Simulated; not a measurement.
Input and output of a self-consistent single point for MoSe2 (R3m, 3 atoms in the cell) (unnamed code).

Level of theory: r2SCAN, default PAW files made with PBE (plane waves; the unnamed code).

The change in words: lattice scaled by 1.03; basis.ecutwfc: 36.7 Ry → 22 Ry; width narrowed by the program to 0.1400 eV. Reference geometry:
```yaml
crystal:
  lattice:
    - [1.66579, 0.96174, 6.44967]
    - [-1.66579, 0.96174, 6.44967]
    - [0.00000, -1.92348, 6.44967]
  atoms:
    - { symbol: Mo, position: [0.00000, 0.00000, 0.00000] }
    - { symbol: Se, position: [0.75230, 0.75230, 0.75230] }
    - { symbol: Se, position: [0.58100, 0.58100, 0.58100] }
```

Reference input (self-consistent single point, DFT, r2SCAN, plane waves, default PAW files made with PBE): basis.ecutwfc = 36.7 Ry; kpoints.mp_grid.grid = 9 9 9; hamiltonian.xc = r2scan; hamiltonian.pseudopotentials = {kind: paw} (the program's default PAW files); scf.occupations.method = cold; scf.occupations.width = 0.0147 Ry. This run's input differs from it in these lines:

Unnamed-code input:
```diff
@@ -3,11 +3,11 @@
   lattice:
-    - [1.665785, 0.961741, 6.449673]
-    - [-1.665785, 0.961741, 6.449673]
-    - [0.000000, -1.923483, 6.449673]
+    - [1.715759, 0.990593, 6.643163]
+    - [-1.715759, 0.990593, 6.643163]
+    - [0.000000, -1.981187, 6.643163]
   atoms:
     - { symbol: Mo, position_ang: [0.000000, 0.000000, 0.000000] }
-    - { symbol: Se, position_ang: [0.000000, -0.000001, 14.556267] }
-    - { symbol: Se, position_ang: [-0.000000, -0.000001, 11.241780] }
+    - { symbol: Se, position_ang: [-0.000000, -0.000001, 14.992955] }
+    - { symbol: Se, position_ang: [0.000000, -0.000001, 11.579033] }
 basis:
-  ecutwfc: 36.7 Ry
+  ecutwfc: 22.0 Ry
 kpoints:
```

Output (repeated stretches shortened):

```
SCF iter   1: F=—  HF=-15925.729270 eV  |F-HF|=—  |Δ(HF+E_count)|=         —  Δρ=1.47e-2  dr2=3.56e-1  dr2_τ=4.37e-2  ethr=1.77e-3  ⟨swp⟩=5.1  Hψ=8635  notcnv=0
all-band conjugate gradients solve this SCF's bands
preconditioner: auto → Resta (q_TF=auto, 2.558 Å⁻¹)
SCF iter   2: F=—  HF=-15925.730994 eV  |F-HF|=—  |Δ(HF+E_count)|=   2.19e-3  S|Δr|=   1.36e-3  Δρ=7.33e-3  dr2=6.35e-2  dr2_τ=2.01e-2  ethr=7.74e-4  ⟨swp⟩=2.0  Hψ=3549  notcnv=0  defer=27
   [... lines left out ...]
SCF iter   8: F=-15925.728500 eV  HF=-15925.728500 eV  |F-HF|=1.63e-8  |Δ(HF+E_count)|=   7.23e-8  S|Δr|=   7.42e-7  Δρ=4.20e-6  dr2=1.98e-8  dr2_τ=1.31e-9  ethr=2.17e-10  ⟨swp⟩=5.6  Hψ=8268  notcnv=0
Mixer restart at iter 8: flushing history
SCF iter   9: F=—  HF=-15925.728968 eV  |F-HF|=—  |Δ(HF+E_count)|=         —  Δρ=2.23e-6  dr2=4.47e-9  dr2_τ=1.73e-10  ethr=4.30e-11  ⟨swp⟩=2.0  Hψ=4225  notcnv=0
SCF iter  10: F=-15925.728968 eV  HF=-15925.728968 eV  |F-HF|=1.12e-9  |Δ(HF+E_count)|=  3.15e-10  S|Δr|=  8.03e-10  Δρ=1.31e-6  dr2=2.06e-9  dr2_τ=1.79e-10  ethr=9.72e-12  ⟨swp⟩=3.0  Hψ=6480  notcnv=0
SCF 1 converged in 10 iterations: F = -15925.728968 eV  dr2 = 2.06e-9
Stability not checked (fill_not_monotonic)
Free energy (F): -15925.728968 eV
F+E_penalty+E_count: -15925.728969 eV  (lagrangian_ev)
Internal energy: -15925.728968 eV  (E = F + TS)
E sigma→0 (E₀):  -15925.728968 eV
Entropy (-TS):   0.000000 eV (0.000 meV/atom)
Fermi energy:    10.936086 eV
Smearing:        width narrowed from 0.2000 eV (input) to 0.1400 eV after iteration 8, whose occupations did not sum to the number of electrons (Fermi level in …
--- Forces (eV/Å), atoms counted from 1 ---
  atom   1  Mo     0.00000000    -0.00000000     0.00850820
   [... lines left out ...]
  atom   3  Se     0.00000000    -0.00000003     1.33858107
--- Stress (GPa, compression-positive) ---
       -9.239745       0.000000      -0.000000
        0.000000      -9.239745       0.000000
       -0.000000       0.000000     -10.134936
  P = ⅓ Tr σ = -9.5381 GPa (-95.381 kbar)
  The stress holds the Pulay correction. Without it, at fixed plane waves, as pw.x and ABINIT print it: P = -13.1386 GPa
```

The run converged in 10 iterations. Against the reference run the free energy goes up by 116 meV/atom, the pressure goes from -0.41 to -9.54 GPa, the largest force goes from 0.234 to 1.347 eV/Å and the gap on the mesh goes from 1.001 to 0.958 eV.

The starting cell was generated: these elements placed on a structure prototype, without a prior relaxation; it need not be a known phase or ordering of this composition. For this run, on top of that: lattice scaled by 1.03. Forces in this geometry exceed 1 eV/Å. The unnamed code's pressure includes its estimate of the finite-basis (Pulay) stress. Without the estimate this run gives -13.14 GPa. The cutoff lies below the one recommended for these files.
